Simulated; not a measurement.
We consider spinel CdAl₂O₄, described by PBE (PAW).

Settings: plane-wave cutoff 520 eV, 8×8×8 k mesh, Fermi–Dirac smearing 0.01 eV, scalar-relativistic PAW data made under PBE.

On both sides of the equilibrium volume: at 10.616 Å³/atom the pressure is 3.65 GPa and the direct gap at Γ 2.800 eV; at 11.049 Å³/atom they are -3.29 GPa and 2.588 eV. The fitted bulk modulus is 173 GPa.

**Question.** Work out the volume deformation potential of this gap and its pressure coefficient, in two ways.

**Answer.** a_V = dE_g/d ln V = (2.588 − 2.800)/ln(11.049/10.616) = -5.30 eV. Since dP = −B d ln V, dE_g/dP = −a_V/B = 31 meV/GPa. Straight from the pressures: (2.800 − 2.588)/(3.65 − (-3.29)) = 31 meV/GPa. At this level and over this range the gap at Γ widens under pressure.

Spin–orbit coupling is not included.
